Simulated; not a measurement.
A 16-atom cell of Cd(S,Se) started in the wurtzite structure, site fractions S 0.625, Se 0.375, short-range order -0.07 among the nearest mixed sites of the first mixed sublattice (0 is random, a negative value favours unlike neighbours), space group Pm at the end. The mixed sublattice has 8 sites.

The mixing enthalpy is taken against the end members in the wurtzite type, relaxed in the same cell and mesh.

Methods: PBE (plane waves to 420 eV, PAW); PBE with spin-orbit coupling (plane waves to 420 eV, PAW). Geometries and values that name no level are of the first. Values not marked SOC have no spin–orbit coupling; PBE gaps are too small against experiment. Its k-point mesh 3×4×4, Fermi–Dirac width 0.01 eV.

```csv
cell,energy at zero smearing (eV),PBE gap (eV)
CdS,-73262.646,1.115
CdSe,-109798.348,0.542
Cd8S5Se3,-86963.439,0.793
```

### Question
Work out the mixing enthalpy per mixed site and the interaction parameter Ω of a regular solution, and the gap bowing b.

### Answer
With x = 3/8 of the second end member, ΔH = [-86963.439 − 5/8 × (-73262.646) − 3/8 × (-109798.348)] / 8 = 11.9 meV against the separate end members. Ω = ΔH / x(1 − x) = 51 meV. b = [5/8 × 1.115 + 3/8 × 0.542 − 0.793] / x(1 − x) = 0.46 eV, from this one cell.
